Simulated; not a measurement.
```
CELL_PARAMETERS angstrom
      0.00000     1.81234     1.80328
      1.81234     0.00000     1.80328
      1.81234     1.81234     0.00000
ATOMIC_POSITIONS crystal
  B  0.00000 0.00000 0.00000
  N  0.25000 0.25000 0.25000
```

No spin polarisation.

All numbers come from PBE, scalar-relativistic without spin-orbit coupling. Γ-centred 16×16×16 mesh, Fermi–Dirac width 0.05 eV.

Estimate the pressure (mean of the normal stresses, compression positive).

18.8 kbar.

What smallest direct gap does the calculation give?

8.76 eV.

The cells carry an imposed strain or load. No phonon test of stability was made. The cell was made from BN in the zinc blende structure (space group F-43m, No. 216) by this change: uniaxial strain ε_zz = −0.50 %.
